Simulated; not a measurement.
The reference is CdI$_{2}$ in the CdI2 type structure (space group P-3m1, No. 164; a = 4.1527 Å, c = 6.5508 Å; layered, stacked along the Cartesian z axis). Axes: x lies along a and z along c of the hexagonal cell.

Method: PBEsol-D3(BJ), no SOC.

One thing is altered: every lattice vector is stretched by 2.00 %, atoms relaxed at fixed cell.

Q: Predict the stress tensor and what it implies for the stiffness.

A: Stress of the strained cell less that of the base (GPa, compression positive):
```
  -1.40    0.00    0.00
   0.00   -1.40    0.00
   0.00    0.00   -0.92
```

Then B = −ΔP/(ΔV/V₀) with ΔV/V₀ = 0.0612 gives secant stiffness values (nonlinear terms included at this strain): B (at held cell shape, above the free-shape value) ≈ 20 GPa.

As a check, the harmonic strain energy −½ V₀ Δσ:ε is 7.6 meV/atom; the computed energy rise is 8.3 meV/atom.

No phonon test of stability was made.
